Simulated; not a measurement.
Consider this model of molten Ge₂₈Se₂₈B₃. The frame is taken from the liquid, at a set temperature of 1300 K (mean kinetic temperature of the stretch 1394 K), run with the CHGNet potential and a short-range wall. The volume is set by the preparation, not predicted. It is a model cell: composition and starting density were chosen by hand, and all elements were melted together. Levels lie close to the Fermi energy in this frame, and no moments were tried. The stretch lasted under a few ps.

```xyz
59
Lattice="11.3365 0.0000 0.0000 0.0000 11.3365 0.0000 0.0000 0.0000 11.3365" Properties=species:S:1:pos:R:3 pbc="T T T"
Ge    10.7632     5.2395     4.8445
Ge     5.0426     7.6233     9.7080
Ge     1.7351     8.6839     0.9246
Ge     7.0081    10.5537     6.9108
Ge     0.9340     2.8635     3.2830
Ge     6.1345     6.0425     7.2297
Ge     2.3287     9.8025     5.8368
Ge     5.8524    10.3702     2.0792
Ge    10.7049     9.2362    11.2330
Ge     9.0481     5.0967     8.3393
Ge     7.8379     0.3480     9.0491
Ge     3.6507     6.1027     8.7138
Ge     3.1745     2.5644     2.6836
Ge     7.2751    10.2291     4.1583
Ge     1.4316     0.7928     5.8911
Ge     0.7827     5.0822     7.0378
Ge    10.2880     0.3160     2.2786
Ge     0.7828     1.9324     8.9339
Ge     0.1122     7.6342     5.9154
Ge     8.9102     8.2527     4.4645
Ge     5.2464     2.4962     0.5425
Ge     8.5686     2.6723    10.3677
Ge     8.4804     6.9408     2.0049
Ge     0.9153     3.5964     1.0025
Ge     2.4430     3.4490    10.4440
Ge     2.4836     9.8404    10.2510
Ge     2.0627     3.1654     6.2284
Ge     8.0448     8.8912     8.6007
Se     6.4352     7.0507     3.4702
Se     4.3020     2.9912     5.1419
Se     5.3147    11.1264    10.8243
Se     9.3318     4.6757     1.6737
Se     5.6590     4.0506     2.1145
Se     1.6202     7.5564     7.8393
Se     6.5238     4.9188     9.4508
Se    10.8046     3.8625     9.7468
Se     9.1153     7.5878     6.8959
Se     9.6777     2.9453     5.8905
Se     6.4325     1.6760     7.9099
Se     5.2614     9.2128     7.6153
Se     9.0291     1.7052     3.4688
Se     4.3457     8.4557     1.3918
Se     7.7024     4.5364     5.7085
Se    10.4712     6.8316    11.2384
Se    10.7329    10.9716     5.4919
Se     8.9446    10.8153     0.3653
Se    11.0772    10.5331     9.0773
Se    11.3054     8.5571     3.2934
Se     4.0337     6.2631     6.2237
Se     4.3627     9.7018     3.9726
Se     3.0164     0.4496     7.9989
Se     2.1402     0.5637     2.0801
Se     6.6086     1.2448     5.4015
Se     2.1121     5.6658     0.0127
Se     6.9343     7.3146    11.1007
Se     1.7922     5.0231     4.1059
B      4.4229     9.3588    10.9028
B      0.5681     9.6903     4.7689
B      6.0558     8.7914     4.2185
```

The numbers are results of PBE-D3(BJ), scalar-relativistic without spin-orbit coupling, PAW (unnamed code default set, large-core Se) (plane waves to 420 eV), not measurements. Sampling: one k-point at (1/4, 1/4, 1/4); Fermi-Dirac width 0.1 eV; no spin polarisation, though the count of electrons is odd. One k-point is coarse where levels lie close to the Fermi energy, as here: forces can move by some tenths of an eV/Å on a denser mesh.

Task: What static pressure (without the ions' kinetic part) does the frame have on this sampling and cutoff?

Result: 2.88 GPa

Task: What forces act on the atoms?

Result: 
```
atom     Fx     Fy     Fz
----  -----  -----  -----
Ge1   -1.29   0.24  -0.67
Ge2    0.74   2.90   1.06
Ge3   -0.78  -0.51   1.12
Ge4    0.62   0.29  -1.26
Ge5   -2.22  -0.61   1.11
Ge6    1.26   0.18  -0.60
Ge7    1.60  -0.57   0.16
Ge8    0.26   0.46  -1.16
Ge9    0.12   0.39  -0.58
Ge10  -0.34   0.03  -0.52
Ge11   1.65  -0.39   1.79
Ge12  -2.04  -2.29  -0.79
Ge13   2.76   0.15  -0.13
Ge14   2.68   2.06   0.53
Ge15   0.94   0.58  -0.09
Ge16  -0.13   0.78   1.28
Ge17   1.30  -1.20  -0.66
Ge18   0.40  -1.19  -0.75
Ge19   0.28   0.37  -0.35
Ge20  -0.02   0.05  -0.89
Ge21  -0.35   0.21  -1.00
Ge22  -0.38   0.08   0.43
Ge23   0.88   0.41  -0.37
Ge24  -0.33   0.71  -0.57
Ge25   1.43  -0.61  -0.48
Ge26  -0.43   0.74  -1.66
Ge27   1.08  -0.46  -0.34
Ge28   0.05   0.09   1.46
Se29  -0.86  -0.83   1.06
Se30  -0.29  -0.22  -0.15
Se31   0.13  -0.44  -0.40
Se32  -0.22  -0.49   0.16
Se33   0.02   0.32   0.79
Se34  -0.05   0.28   0.99
Se35   0.38  -1.20  -0.08
Se36  -0.99   0.31   0.35
Se37   0.05  -0.30  -0.30
Se38   0.19   0.61   0.35
Se39  -1.49   2.07  -0.05
Se40  -0.65  -0.63   0.08
Se41  -1.23   1.28   0.22
Se42   0.08  -0.28  -0.60
Se43   0.38   0.01   0.33
Se44  -0.41   0.45  -0.11
Se45  -1.81   0.86   0.88
Se46  -0.55   0.02   0.79
Se47   0.12  -0.19   0.08
Se48   0.38   0.00  -1.11
Se49  -0.09  -0.56  -0.10
Se50  -1.80   0.16   1.40
Se51  -0.10  -0.06   0.25
Se52  -0.35  -1.36  -0.48
Se53  -0.12  -0.84  -1.17
Se54  -0.15   0.28   0.54
Se55   0.74   0.16  -0.02
Se56  -0.01   0.87   0.72
B57    0.44  -0.29  -0.12
B58    0.12  -1.41  -0.27
B59   -1.59  -1.47  -0.09
```
(forces in eV/Å)
